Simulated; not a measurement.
Structures of equal composition on the (111) surface of fcc Rh: a layer of Co in place of the second plane; a layer of Co in place of the third plane. The slabs share one bottom face, and each structure is named by its start. These are constructed structures in small cells; real faces may alloy, dewet or reconstruct in larger ones, and not all known structures of the face are among them. Slabs of about 11 Å, Fermi-Dirac smearing of 0.1 eV. Bottom of the slabs: a bare face, its two planes held. Relaxed from the named starts with such symmetry as they have, on meshes of like density; energies extrapolated to zero smearing; spin only where a row says so; no spin-orbit coupling, no U. Brackets mark spin-polarised runs, whose order is one that fits the cell.

All values below come from PBE (plane waves to 420 eV, PAW).

Question: Rank these by energy per 1x1 cell (lowest first), as PBE gives it.

Answer: a layer of Co in place of the second plane (0.000 eV [spin, 2.7 μB a cell]), a layer of Co in place of the third plane (0.185 eV [spin, 1.6 μB a cell])
